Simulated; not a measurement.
Consider a (110) superlattice of 7 layers of GaSb and 7 of HgSe (both in the zinc blende type), in-plane lattice that of HgSe; the cell holds Ga7Sb7Hg7Se7.

Level of theory: PBE (plane waves to 420 eV, PAW). Scalar-relativistic, without spin–orbit coupling; with elements this heavy it can move edges by tenths of an eV. Its k-point mesh 7×5×1, Fermi–Dirac width 0.01 eV.

### Question
Predict its period and gap.

### Answer
```
Property                                                                                           Value
-----------------------------------------------------------------------  -------------------------------
period                                                                                           30.79 Å
in-plane lattice vector                                                                          4.428 Å
strain of bulk GaSb held on this lattice, in plane and along the normal  about +0.7 %, then about -0.3 %
PBE gap of the superlattice over the mesh and listed points off it                         under 0.05 eV
```
